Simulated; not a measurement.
**Hypothetical CdI2 type HfO2: H interstitial (started 2.26 Å from the nearest host atom), symmetric start**

The parent structure is a 12-atom supercell of HfO2 in the CdI2 type structure (space group P-3m1, No. 164; a = 3.2085 Å, c = 4.5149 Å; a hypothetical phase, not in the database extracts checked; layered, stacked along the Cartesian z axis) at its relaxed geometry.

Modification: a neutral H interstitial (started 2.26 Å from the nearest host atom), symmetric start, atoms relaxed at fixed cell.

Computed with Kohn–Sham DFT with the PBEsol-D3(BJ) functional, run with PAW and 420 eV plane waves, no spin-orbit coupling. Γ-centred 7×7×7 mesh, Fermi–Dirac width 0.01 eV.

| quantity | base | changed | shift |
|---|---|---|---|
| pressure | 0.0 GPa | 1.8 GPa | +1.8 GPa |
| largest displacement of a host atom from its site in the perfect cell | – | 0.02 Å | – |
| final site of the added atom | – | 2 Hf at 2.26 Å (linear) and 6 O at 2.28 Å | – |

Final structure:

```
CELL_PARAMETERS angstrom
      6.41693     0.00000     0.00000
     -3.20846     5.55722     0.00000
      3.20846     5.55722     4.51490
ATOMIC_POSITIONS crystal
  Hf 0.00000 0.00000 0.00000
  Hf 0.00000 0.50000 0.00000
  Hf 0.50000 0.00000 0.00000
  Hf 0.50000 0.50000 0.00000
  O  0.95120 0.11941 0.21237
  O  0.95074 0.61741 0.21592
  O  0.45584 0.11941 0.21237
  O  0.45584 0.62405 0.21237
  O  0.54416 0.37595 0.78763
  O  0.54416 0.88059 0.78763
  O  0.04926 0.38259 0.78408
  O  0.04880 0.88059 0.78763
  H  0.00000 0.00000 0.50000
```

In so small a cell the defect repeats every few ångströms: this is an ordered compound, not a dilute defect. The defect started on the symmetric site and kept its symmetry, so it may sit on a saddle. The defect cell is spin-polarised and ends with 1.0 μB.
